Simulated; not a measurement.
The parent structure is Au in the hcp (Mg type) structure (space group P6_3/mmc, No. 194; a = 2.862 Å, c = 4.802 Å; relaxed with 0.1 eV smearing). Axes: x lies along a and z along c of the hexagonal cell.

Method: PBEsol, without spin-orbit coupling.

Strains are applied to the cell and any free atomic positions relax; under biaxial strain the out-of-plane vector relaxes too.

One change was made to it. Results:

```json
[
 {"quantity": "pressure (mean of the normal stresses, compression positive)", "base": "0.0 GPa", "after": "-4.5 GPa"},
 {"quantity": "band gap", "base": "zero", "after": "zero"},
 {"quantity": "volume per atom", "base": "17.03 Å³", "after": "17.67 Å³"}
]
```

Question: Which of these changes matches the shifts?
A. biaxial strain +4.59 %, plane normal [001], relaxed out of plane
B. uniaxial strain ε_xx = +2.30 %
C. biaxial strain −1.59 %, plane normal [001], relaxed out of plane

Answer: A, biaxial strain +4.59 %, plane normal [001], relaxed out of plane. For comparison, the pressure in the other runs: biaxial strain −1.59 %, plane normal [001], relaxed out of plane gives 3.1 GPa; uniaxial strain ε_xx = +2.30 % gives -3.7 GPa.

No phonon test of stability was made. The base started in Cmcm and relaxed to P6_3/mmc at this level. This is not the structure that Au has at room temperature and ambient pressure.
